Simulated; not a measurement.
Si (Fd-3m), PBEsol, rigid bands: Condition of this run: hydrostatic pressure 5 GPa (the target of the relaxation). band gap 0.38 eV, N_c = 2.95e19 cm⁻³ and N_v = 3.55e19 cm⁻³ at 300 K, conductivity masses of 0.279 mₑ (electrons) and 0.317 mₑ (holes). Take k_BT = 0.02585 eV.

Question: What thermal injection velocity √(2k_BT/πm) limits a ballistic channel?

Answer: 1.02e7 cm/s for electrons and 9.56e6 cm/s for holes, a ratio of √(m_h/m_e) = 1.07, for dilute carriers.

Question: What built-in voltage has an abrupt junction with N_A = 1e17 and N_D = 1e17 cm⁻³, all dopants ionised?

Answer: V_bi = E_g/e − (k_BT/e) ln(N_c N_v/(N_A N_D)) = 0.38 − 0.02585 × 11.56 = 0.08 V. It follows the computed gap one for one.

Question: Find the intrinsic carrier density and the intrinsic Fermi level.

Answer: n_i = √(N_c N_v) exp(−E_g/2k_BT) = 3.24e19 × exp(−7.35) = 2.1e16 cm⁻³. The level lies (k_BT/2) ln(N_v/N_c) = 2 meV from mid-gap (positive towards the conduction band). Each 0.1 eV added to the gap lowers n_i by a factor of 6.9.

PBEsol puts silicon's gap far too low, so the real n_i is orders of magnitude lower and the real V_bi much higher than given here. Rigid, parabolic bands with the computed gap; masses take one relaxation time for all states. Spin-orbit coupling is left out; where it splits the top of the valence band, N_v and the p-type Seebeck coefficient come out somewhat high without it.
